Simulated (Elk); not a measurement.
# Short convergence ladders for Ti (P-3m1, 2 atoms in the cell)

```yaml
crystal:
  lattice:
    - [1.46762, -2.54200, 0.00000]
    - [1.46762, 2.54200, 0.00000]
    - [0.00000, 0.00000, 4.65660]
  atoms:
    - { symbol: Ti, position: [0.33333, 0.66667, 0.26074] }
    - { symbol: Ti, position: [0.66667, 0.33333, 0.75000] }
```

Base method: Elk with LDA (PW92), all-electron FP-LAPW, Elk's shipped species files, APW+lo basis with extra local orbitals.

Base settings: xctype = 3; rgkmax = 8; stype = 3; swidth = 0.00367493 Ha; ngridk = 5 5 3; tforce = true; gmaxvr = 18 1/bohr; lmaxapw = 10; lmaxo = 8; nxlo = 2.

**The density cutoff**

The second cell is the first with its lattice scaled by 0.98.

Elk raises a gmaxvr below twice the orbitals' plane-wave cutoff to that bound, so the row set to 5.8 1/bohr in fact ran at a higher cutoff.

The mesh stays at the base's, so the ladder's end is converged at best in this setting alone.

Only quantities that move along the ladder and can be compared are tabulated.

| gmaxvr | free energy less the last step's (meV/atom) | energy of the compressed cell less the first (meV/atom) |
|---|---|---|
| 5.8 1/bohr | 1.73 | -32.09 |
| 6.7 1/bohr | 1.66 | -32.03 |
| 7.5 1/bohr | 0.33 | -31.86 |
| 8.2 1/bohr | 0.01 | -32.18 |
| 9.4 1/bohr | -0.24 | -32.09 |
| 10.5 1/bohr | -0.18 | -32.10 |
| 11.5 1/bohr | -0.14 | -32.08 |
| 13.3 1/bohr | -0.09 | -32.07 |
| 18 1/bohr | 0.00 | -32.02 |

Coarsest gmaxvr that holds the free energy within 1 meV/atom of the last step, with all finer ones: 7.5 1/bohr; the step before is off by 1.7 meV/atom.

The energy difference between the two cells stays within 1 meV/atom of the last step's in every row, the total only from 7.5 1/bohr on: much of the error is common to both cells and cancels.

**The setting lmaxapw**

Moved along: lmaxo.

The mesh stays at the base's, so the ladder's end is converged at best in this setting alone.

Only quantities that move along the ladder and can be compared are tabulated.

| lmaxapw | free energy less the last step's (meV/atom) |
|---|---|
| 6 | -5.36 |
| 7 | -2.52 |
| 9 | -0.37 |
| 10 | -0.10 |
| 12 | -0.01 |
| 14 | 0.00 |

Coarsest lmaxapw that holds the free energy within 1 meV/atom of the last step, with all finer ones: 9; the step before is off by 2.5 meV/atom.

**The setting lmaxo**

Moved along: lmaxi.

The mesh stays at the base's, so the ladder's end is converged at best in this setting alone.

Only quantities that move along the ladder and can be compared are tabulated.

These are the values that this program gave, and no reference: the integrated charge misses the electron count noticeably.

| lmaxo | free energy less the last step's (meV/atom) |
|---|---|
| 3 | -2.35 |
| 4 | -1.43 |
| 5 | -0.99 |
| 7 | -0.16 |
| 8 | 0.00 |

Coarsest lmaxo that holds the free energy within 0.5 meV/atom of the last step, with all finer ones: 7; the step before is off by 0.99 meV/atom.

On the base run: the starting cell has typed, rounded lattice constants, without a prior relaxation at this level. Its lattice was rescaled by up to half a per cent. One atom was moved a little off its site on purpose. Spin polarisation is off. Values depend on the basis (sphere radii, cutoffs, local orbitals), which need not be converged. Without a gap this mesh is coarse (it stands for a supercell whose shortest vector is 14 Å).

Left out of this page: 1 run of the series outside the window shown, repeating another row's setting, or not comparable.
